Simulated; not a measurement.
Start from AlNi in the CsCl type structure (space group Pm-3m, No. 221; a = 2.893 Å; not spin-polarised; relaxed with 0.1 eV smearing). Axes: x, y, z lie along the cube axes.

Computed with PBE, no SOC, earlier PAW set.

It is then changed as follows: biaxial strain +0.56 %, plane normal [110], relaxed out of plane (Cartesian); in-plane vectors clamped, the third vector and the atoms free.

Problem. What does the calculation give for the out-of-plane strain and energy relative to the base after the change?

Solution. The out-of-plane strain comes out as -0.37 %; the energy rises by 0.7 meV/atom.

Whether these cells are dynamically stable was not tested. Starting moments died away, wholly or in part, for the base; another magnetic solution may exist. The final runs are not spin-polarised.
